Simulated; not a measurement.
Start of a relaxation of GaN-ML on MoS2 (MoS2 trigonal-prismatic (1H); with S of the lower layer towards Ga/N of the upper; GaN-ML a predicted or substrate-bound sheet, here free; layers strained to one cell):

```yaml
crystal:
  lattice:
    - [3.15398, 0.00000, 0.00000]
    - [-1.57699, 2.73143, 0.00000]
    - [0.00000, 0.00000, 24.47000]
  atoms:
    - { symbol: S, position: [0.66667, 0.33333, 0.36780] }
    - { symbol: Mo, position: [0.33333, 0.66667, 0.43155] }
    - { symbol: S, position: [0.66667, 0.33333, 0.49530] }
    - { symbol: Ga, position: [0.66667, 0.33333, 0.63220] }
    - { symbol: N, position: [0.00000, 0.00000, 0.63220] }
```

These are PBE (plane waves to 420 eV, PAW) values and carry that method's errors. Spin–orbit coupling is left out; the runs are not spin-polarised. Its k-point mesh 12×12×1, Fermi–Dirac width 0.01 eV. A dipole correction is on.

Without a dispersion term the force test is met over a range of spacings. Held fixed: the whole cell; free forces relaxed under 0.012 eV/Å.

Question: What does it relax into, and how much energy is released?

Answer: The energy falls by 0.011 eV, and the end has space group P3m1, which the start had and the run cannot lower; the largest move of an atom within the cell is 0.260 Å (N5).

```yaml
crystal:
  lattice:
    - [3.15398, 0.00000, 0.00000]
    - [-1.57699, 2.73143, 0.00000]
    - [0.00000, 0.00000, 24.47000]
  atoms:
    - { symbol: S, position: [0.66667, 0.33333, 0.36028] }
    - { symbol: Mo, position: [0.33333, 0.66667, 0.42457] }
    - { symbol: S, position: [0.66667, 0.33333, 0.48884] }
    - { symbol: Ga, position: [0.66667, 0.33333, 0.64251] }
    - { symbol: N, position: [0.00000, 0.00000, 0.64285] }
```
